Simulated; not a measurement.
**Fault energy along a straight shift: rock-salt SrO, (100) plane**

A periodic column of 10 atoms of rock-salt SrO, 13.0 Å high, is shifted on one (100) plane along ½⟨110⟩ by a part s of the full lattice translation (3.67 Å), which needn't be a system on which this crystal slips. Atoms relax along the normal alone. The height of the cell is held, which stores elastic energy in the column and can raise γ by a tenth or more near the midpoint. γ counts from the perfect crystal, is rounded to 10 mJ/m² and is symmetric about s = 0.5. Two Fourier terms, γ = A·sin²(πs) + B·sin²(2πs), make γ/x = (A + 4B) - 4B·x a line in x = sin²(πs), since sin²(2πs) = 4x(1 - x). Level of theory: PBE (plane waves to 420 eV, PAW). All rows share a 8×8×3 k mesh and Fermi-Dirac smearing of 0.05 eV (energies taken to zero smearing), without spin polarisation or spin-orbit coupling. Tilting the cell moves the k points along the normal.

```
s         x  γ/x (J/m²)  γ (mJ/m²)
----  -----  ----------  ---------
0.10  0.095        1.37        130
0.16  0.232        1.34        310
0.22  0.406        1.31        530
0.28  0.594        1.28        760
0.34  0.768        1.22        940
0.50  1.000           ?          ?
```

Fit γ/x of the 5 rows that show it with a straight line. With u = x - 0.42, the rows have u = -0.32500, -0.18800, -0.01400, 0.17400, 0.34800. Means: u -0.0010000, γ/x 1.304. About the means, the sum of products is -0.061710 and the sum of squares of u is 0.29254; the slope is their ratio. Least squares gives γ/x = 1.304 - 0.211·u. Residuals (row less fit): -0.003, -0.004, 0.003, 0.013, -0.011; standard error 0.010 (degrees of freedom: 3). The slope is -4B, so B = 0.05 J/m².

Task: Estimate the missing γ/x (x = 1.000); what did the run itself give?

Result: u = 0.58000, so γ/x = 1.304 - 0.211 × 0.58000 = 1.182 J/m². The calculation gives 1.17 J/m², 0.012 J/m² below the prediction (6.0 % of the range of γ/x in the table). The row lies outside the fitted rows, so this is an extrapolation.

A run at s = 0.41 isn't shown. The withheld row is the midpoint of the path, where γ/x = γ = A; a path off this straight line can cost less. Only series are tabulated that rise all the way to the midpoint and whose fitted rows scatter about the line by under 15 % of the table's range (standard error). Where residuals curve, a third Fourier term may be missing.

Each row is one calculation, so residuals can be the form's limits or numerical noise.
